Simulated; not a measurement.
```
CELL_PARAMETERS angstrom
      4.42600     0.00000     0.00000
     -2.21300     3.83303     0.00000
      0.00000     0.00000    25.31643
ATOMIC_POSITIONS crystal
  Hg 0.00000 0.00000 0.99998
  Se 0.00000 0.00000 0.10736
  Hg 0.66667 0.33333 0.14303
  Se 0.66667 0.33333 0.25009
  Hg 0.33333 0.66667 0.28576
  Se 0.33333 0.66667 0.39287
  Hg 0.00000 0.00000 0.42853
  Se 0.00000 0.00000 0.53564
  Hg 0.66667 0.33333 0.57129
  Se 0.66667 0.33333 0.67839
  Hg 0.33333 0.66667 0.71413
  Se 0.33333 0.66667 0.82152
  Hg 0.66667 0.33333 0.85718
  Se 0.66667 0.33333 0.96423
```

The numbers are results of PBE (plane waves to 420 eV, PAW), not measurements. No spin–orbit coupling; with elements this heavy it can move edges by tenths of an eV. Its k-point mesh 12×12×2, Fermi–Dirac width 0.01 eV.

Problem. Which polytype is this, and how does it compare with the cubic form?

Solution. HgSe 7H (hcccchc), stacking ACBACBC, hexagonality 29 %, space group P3m1 (a stacking that need not occur in nature); +1.7 meV/atom against 3C, layer spacing over a = 0.8171 (ideal 0.8165).
